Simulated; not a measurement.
Functionals compared on Cl on the 1x1 (100) surface of rock-salt TiC (cut with top plane C + Ti), one in a 2x2 cell, started at the site 'top Ti', in the program (plane waves, PAW). The structure was relaxed with PBE; the other rows are single points on it, each with its references at the same level. Cutoff 420 eV (500 eV for r2SCAN).

Host crystal: rock-salt TiC, a metal or without a clear band gap (PBE).

Set-up: 33 atoms, 6.6 Å thick at the start under the adsorbate (thin: gaps and levels are the slab's own); mesh 5x5x1; 0.1 eV smearing; dipole correction on; 16 atoms held, the rest relaxed; symmetry of the start imposed; no spin, no spin-orbit, no U, no dispersion correction. At the end it is bonded to Ti. In PBE it is, or lies within 0.03 eV of, the lowest of the starts that converged. These notes are the PBE run's. Adsorption energies are against ½ Cl2(g). A negative adsorption energy means that the adsorbate is more stable on the surface than in its reference.

| functional | adsorption energy (eV) | work function of the top face (eV) | change of the work function (eV) | rough cost of the single point |
|---|---|---|---|---|
| PBE | -0.90 | 6.38 | 1.93 | – |
| RPBE | -0.81 | 6.29 | 2.00 | very roughly 2.1 core-minutes |
| r2SCAN | -1.14 | 6.58 | 2.07 | roughly 4 core-minutes |

The program is a first-principles code.
